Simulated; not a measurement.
# The (115) surface of silicon, 2 pairs of surface atoms bonded, Ge on all surface atoms, no caps (bottom of the slab: built like the top, H on every dangling bond, free)

Computed with PBE (plane waves to 420 eV, PAW).

Model: 54-atom slab, 14.1 Å thick at the start with caps and adatoms, 4x3x1 mesh, Fermi-Dirac 0.025 eV, dipole correction, 8 atoms held, the rest relaxed; no symmetry held; no spin, no spin-orbit, no U. In PBE it is, or lies within 0.01 eV a 1x1 cell of, the lowest of the 2 structures of its composition computed so far; subsurface sites and larger cells were not tried.

```yaml
gap_of_the_slab_on_its_k_mesh: 0.47 eV
highest_filled_level_below_the_top_vacuum_level: 4.81 eV
energy_released_by_relaxation: 2.69 eV
cost: roughly 30 core-minutes
```
